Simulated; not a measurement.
**bcc Mo (1 1 0) on silicon (0 0 1), 2 Ti added to 5 surface sites at each interface (film strained to the substrate, faces as cut)**

A periodic stack without vacuum, bcc Mo (1 1 0) on silicon (0 0 1), 2 Ti added to 5 surface sites at each interface (film strained to the substrate, faces as cut): substrate slab Si60, film Mo50Ti4, surface cells [[0, -1], [5, 1]] and [[3, 1], [8, 6]], film strained by +1.2 and +4.6 %, faces Si/Si and Mo/Mo as cut (like faces can put a slab off its formula).

The start was prepared with a machine-learned potential, and the result is one local minimum, with the in-plane cell held and forces under 0.04 eV/Å; the film can end far from its bulk form.

Method: PBE (plane waves to 420 eV, PAW). No spin–orbit coupling; the runs are not spin-polarised; PBE gaps are too small against experiment. Its k-point mesh 6×2×1, Fermi–Dirac width 0.05 eV.

The interface area is 74.8 Å² and the period comes out as 27.62 Å. The gaps between the outermost planes at the two interfaces is -0.56 and -0.17 Å. The Mo–Si contacts across the interfaces within 1.22 times the sum of covalent radii comes out as 39, mean 2.71 Å. The Si–Ti contacts across the interfaces within 1.22 times the sum of covalent radii comes out as 29, mean 2.81 Å, the hole barrier (PBE) is 0.40 eV and the electron barrier (PBE) comes out as 0.21 eV.

```
CELL_PARAMETERS angstrom
      5.47000     0.00000    -0.09528
      8.20160    13.67086    -0.53106
     -0.83697    -0.26175    27.65326
ATOMIC_POSITIONS crystal
  Si 0.07458 0.97230 0.03633
  Si 0.32485 0.15418 0.04471
  Si 0.46413 0.36629 0.04942
  Si 0.58701 0.58010 0.03653
  Si 0.84965 0.76328 0.03296
  Si 0.19994 0.06470 0.98670
  Si 0.46596 0.24188 0.99367
  Si 0.44472 0.47642 0.99023
  Si 0.56401 0.70278 0.98863
  Si 0.00306 0.85574 0.99223
  Si 0.58468 0.96861 0.13930
  Si 0.78559 0.17312 0.14136
  Si 0.96743 0.37559 0.14283
  Si 0.15777 0.57185 0.13968
  Si 0.36570 0.77461 0.13603
  Si 0.71275 0.06066 0.09377
  Si 0.89436 0.26699 0.09325
  Si 0.02815 0.47392 0.09025
  Si 0.22476 0.67351 0.09066
  Si 0.47259 0.86964 0.08587
  Si 0.09143 0.97968 0.23850
  Si 0.29248 0.18108 0.23936
  Si 0.47954 0.38021 0.24047
  Si 0.67553 0.58104 0.23891
  Si 0.88642 0.77945 0.23734
  Si 0.19414 0.07501 0.18982
  Si 0.38325 0.27735 0.18972
  Si 0.56452 0.47735 0.19045
  Si 0.76482 0.67776 0.18832
  Si 0.98707 0.87515 0.18888
  Si 0.60070 0.99016 0.33614
  Si 0.81363 0.18682 0.33975
  Si 0.98552 0.38639 0.33969
  Si 0.18979 0.58721 0.33710
  Si 0.40558 0.78675 0.33684
  Si 0.70116 0.08568 0.28843
  Si 0.89097 0.28355 0.28833
  Si 0.08114 0.48279 0.28922
  Si 0.28484 0.68473 0.28849
  Si 0.49870 0.88367 0.28763
  Si 0.08793 0.00308 0.43767
  Si 0.33344 0.19340 0.44245
  Si 0.44031 0.40584 0.43522
  Si 0.69531 0.59458 0.44078
  Si 0.93087 0.79470 0.42816
  Si 0.22466 0.08953 0.39003
  Si 0.40295 0.28765 0.38683
  Si 0.58433 0.49413 0.38904
  Si 0.80395 0.68687 0.38800
  Si 0.01193 0.89764 0.38368
  Si 0.73482 0.95883 0.53353
  Si 0.98186 0.21469 0.54070
  Si 0.81630 0.42252 0.53766
  Si 0.11680 0.63712 0.52953
  Si 0.54502 0.77813 0.53138
  Si 0.53431 0.13756 0.52770
  Si 0.88677 0.31238 0.47238
  Si 0.07005 0.50658 0.49810
  Si 0.29446 0.71323 0.48577
  Si 0.54447 0.88879 0.47648
  Mo 0.62265 0.36804 0.60327
  Mo 0.04018 0.47779 0.60129
  Mo 0.82880 0.67438 0.60402
  Mo 0.44938 0.56784 0.60284
  Mo 0.61189 0.87676 0.60388
  Mo 0.22509 0.76738 0.59834
  Mo 0.01067 0.96545 0.60738
  Mo 0.78822 0.16641 0.60405
  Mo 0.38866 0.07488 0.60306
  Mo 0.22246 0.27733 0.60010
  Mo 0.02049 0.22717 0.68146
  Mo 0.43020 0.32761 0.68204
  Mo 0.24027 0.52792 0.68016
  Mo 0.84612 0.42684 0.68074
  Mo 0.03170 0.72705 0.68021
  Mo 0.63035 0.62810 0.68026
  Mo 0.42616 0.82387 0.68051
  Mo 0.22032 0.02750 0.68227
  Mo 0.81830 0.92543 0.68187
  Mo 0.61235 0.12695 0.68164
  Mo 0.43460 0.08128 0.76059
  Mo 0.83513 0.18081 0.76038
  Mo 0.63756 0.38427 0.75938
  Mo 0.23683 0.28239 0.75968
  Mo 0.44362 0.58422 0.75953
  Mo 0.04087 0.48535 0.75963
  Mo 0.84319 0.68329 0.75975
  Mo 0.63537 0.88216 0.76092
  Mo 0.24043 0.78278 0.76089
  Mo 0.03652 0.98073 0.76023
  Mo 0.84111 0.93790 0.84071
  Mo 0.23873 0.03776 0.84056
  Mo 0.04178 0.23655 0.83730
  Mo 0.64137 0.13601 0.83863
  Mo 0.85462 0.44089 0.83694
  Mo 0.45001 0.33870 0.83717
  Mo 0.25745 0.54176 0.83914
  Mo 0.05293 0.73865 0.84007
  Mo 0.65820 0.63993 0.84039
  Mo 0.45083 0.83828 0.83994
  Mo 0.26618 0.79294 0.91522
  Mo 0.64745 0.89882 0.91938
  Mo 0.43998 0.09676 0.91786
  Mo 0.03920 0.99047 0.91824
  Mo 0.24244 0.29441 0.91240
  Mo 0.82947 0.19008 0.91863
  Mo 0.67915 0.39369 0.91248
  Mo 0.48587 0.59213 0.91881
  Mo 0.08880 0.49838 0.91625
  Mo 0.87512 0.69939 0.91992
  Ti 0.41883 0.32242 0.52036
  Ti 0.12342 0.01840 0.52996
  Ti 0.92468 0.27284 0.99302
  Ti 0.00529 0.43548 0.99235
```
